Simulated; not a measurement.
Zn_Mo in bcc Mo (start: the Mo site; 54-site cell, 4×4×4 shifted sampling), host crystal and elements as references (Δμ(Mo) = 0.00 eV, Δμ(Zn) = 0.00 eV; Zn taken from its element, since no compound that bounds it was computed at this level; only phases computed here count, gases as isolated molecules at 0 K). The numbers are results of PBE, PAW (plane waves to 420 eV), not measurements. In charge state 0 (not spin-polarised) the formation energy is 0.56 eV. The crystal has 6.33 × 10^22 Mo sites per cm³. Reference phases: bcc Mo, hcp Zn. The relaxation kept the symmetry of the site.

### Question
Estimate the equilibrium concentration at 1100 K in the dilute limit, leaving out vibrational entropy and degeneracy.

### Answer
kT = 0.0948 eV; c = N exp(−E_f / kT) = 6.33 × 10^22 × exp(−5.9) ≈ 2 × 10^20 cm^-3. An error of 0.2 eV in E_f moves this by a factor of 8.
